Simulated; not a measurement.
Start from MgB₂ (space group P6/mmm, No. 191; a = 3.064 Å, c = 3.498 Å; relaxed with 0.1 eV smearing). Axes: x lies along a and z along c of the hexagonal cell.

Calculations: PBEsol (PAW; 420 eV plane waves; no spin-orbit coupling).

The change: uniaxial strain ε_zz = −2.00 %, all other strain components held at zero, atoms relaxed at fixed cell.

Q: Predict the stress tensor and what it implies for the stiffness.

A: Stress of the strained cell less that of the base (GPa, compression positive):
```
    0.9     0.0     0.0
    0.0     0.9     0.0
    0.0     0.0     5.5
```

Then −Δσ_ii/ε with ε = -0.0200 gives secant stiffness values (nonlinear terms included at this strain): C33 ≈ 274 GPa, C13 ≈ 43 GPa and C23 ≈ 43 GPa.

Whether these cells are dynamically stable was not tested. All final runs are without spin polarisation.
